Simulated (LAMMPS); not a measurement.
Film growth with the substrate temperature varied; first case: 320 Si atoms arriving one at a time, 3 ps apart with 0.2 eV each, on 1067 Å² of the (001) face of Si (diamond structure) held at 340 K.

Model: classical MD, pair style tersoff, file SiCGe.tersoff (SiCGe.tersoff-Si(D)-Ge); code LAMMPS.

| T (K) | crystalline share | film | roughness | height | below the old surface |
|---|---|---|---|---|---|
| 340 | 0.021 | disordered | 2.5 Å | 9.1 Å | 0 of 317 |
| 590 | 0.019 | disordered | 1.6 Å | 7.5 Å | 0 of 313 |
| 840 | 0.020 | disordered | 1.8 Å | 7.2 Å | 0 of 318 |
| 1100 | 0.32 | partly crystalline | 2.0 Å | 6.6 Å | 10 of 315 |

Caution: growth rates of MD are many orders above those of real deposition.

Caution: the (001) face starts bulk-cut, without dimer rows.
